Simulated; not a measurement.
**Rutile NiF₂**

All values below come from r²SCAN (PAW).

Numerical settings: plane-wave cutoff 560 eV, 8×8×12 k mesh (along the axes of the cell as run), Fermi–Dirac smearing 0.01 eV, spin-polarised with parallel moments, scalar-relativistic PAW data made under PBE.

Cell (relaxed at this level):

```cif
data_F4Ni2
_chemical_formula_sum 'Ni2 F4'
_space_group_name_H-M_alt 'P 1'
_space_group_IT_number 1
_cell_length_a 4.64202
_cell_length_b 4.64202
_cell_length_c 3.07909
_cell_angle_alpha 90.000
_cell_angle_beta 90.000
_cell_angle_gamma 90.000
loop_
_space_group_symop_operation_xyz
  'x, y, z'
loop_
_atom_site_label
_atom_site_type_symbol
_atom_site_fract_x
_atom_site_fract_y
_atom_site_fract_z
_atom_site_occupancy
Ni1 Ni 0.00000 0.00000 0.00000 1
Ni2 Ni 0.50000 0.50000 0.50000 1
F1 F 0.30364 0.30364 0.00000 1
F2 F 0.80364 0.19636 0.50000 1
F3 F 0.19636 0.80364 0.50000 1
F4 F 0.69636 0.69636 0.00000 1
```
Starting moments (μB, in the order of the record's atoms Ni Ni F F F F): 2.0 2.0 0.0 0.0 0.0 0.0.

| Quantity | Value |
|---|---|
| bulk modulus | 126 GPa |
| band gap | 2.50 eV (direct) |
| pressure derivative B′ of the bulk modulus | 4.8 |

Note: the magnetic order was assumed, not searched for or taken from measurement; without U or exact exchange, gaps and moments of open d shells tend to come out too small; the bulk modulus comes from volumes at which shape and atoms were relaxed.

Computing time: about 40 core-minutes (a rough figure).

The program is a quantum-chemistry and plane-wave code.
